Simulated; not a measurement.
Start of a relaxation of Ru 3C with twin stacking, 12 layers (in a parent form that need not be the stable one):

```
CELL_PARAMETERS angstrom
      2.69534     0.00000     0.00000
     -1.34767     2.33423     0.00000
      0.00000     0.00000    26.40884
ATOMIC_POSITIONS crystal
  Ru 0.00000 0.00000 0.00000
  Ru 0.33333 0.66667 0.08333
  Ru 0.66667 0.33333 0.16667
  Ru 0.00000 0.00000 0.25000
  Ru 0.33333 0.66667 0.33333
  Ru 0.66667 0.33333 0.41667
  Ru 0.00000 0.00000 0.50000
  Ru 0.66667 0.33333 0.58333
  Ru 0.33333 0.66667 0.66667
  Ru 0.00000 0.00000 0.75000
  Ru 0.66667 0.33333 0.83333
  Ru 0.33333 0.66667 0.91667
```

Computed with PBE (plane waves to 420 eV, PAW). No spin–orbit coupling; the runs are not spin-polarised. Its k-point mesh 27×27×4, Fermi–Dirac width 0.1 eV.

Held fixed: cell quantities a, b, gamma; free forces relaxed under 0.01 eV/Å.

### Question
What does it relax into, and how much energy is released?

### Answer
The energy falls by 0.040 eV, and the end has space group P6_3/mmc, which the start had and the run cannot lower.

```
CELL_PARAMETERS angstrom
      2.69534     0.00000     0.00000
     -1.34767     2.33423     0.00000
      0.00000     0.00000    26.31841
ATOMIC_POSITIONS crystal
  Ru 0.00000 0.00000 0.00000
  Ru 0.33333 0.66667 0.08188
  Ru 0.66667 0.33333 0.16681
  Ru 0.00000 0.00000 0.25000
  Ru 0.33333 0.66667 0.33319
  Ru 0.66667 0.33333 0.41812
  Ru 0.00000 0.00000 0.50000
  Ru 0.66667 0.33333 0.58188
  Ru 0.33333 0.66667 0.66681
  Ru 0.00000 0.00000 0.75000
  Ru 0.66667 0.33333 0.83319
  Ru 0.33333 0.66667 0.91812
```
